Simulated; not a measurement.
Element substitutions in hypothetical cubic perovskite ZrZnO3

Base system: ZrZnO₃ in the cubic perovskite structure (space group Pm-3m, No. 221; Zn on the 12-coordinate A site, Zr on the octahedral B site; a = 4.0720 Å; a hypothetical phase, not in the database extracts checked).

Each row replaces one element on all its sites; cell and atoms are relaxed.

Method: PBEsol (plane waves to 420 eV, PAW, no spin-orbit coupling).

```csv
change,density,largest site moment
base,5.03 g/cm³,0.00 μB
O → N,4.52 g/cm³,0.69 μB
Zn → Ta,(withheld),(withheld)
O → F,4.55 g/cm³,0.44 μB
```

Question: Complete the table.

Answer: 
- Zn → Ta, density: 7.89 g/cm³
- Zn → Ta, largest site moment: 1.97 μB

Other magnetic orders, which the real material may have, were not ruled out. Whether these cells are dynamically stable was not tested. As relaxed here, ZrZnN3, ZrTaO3 and ZrZnF3 are hypothetical phases, not in the database extracts checked. No Hubbard U is applied, and correlation can decide whether such a compound is a metal. Spin-polarised in the final run: ZrZnN3, ZrTaO3 and ZrZnF3, all in ferromagnetic order; the other runs are not. Many cubic perovskites are stable only at high temperature; tilts and polar distortions were not tested.

The program is a code for electronic structure.
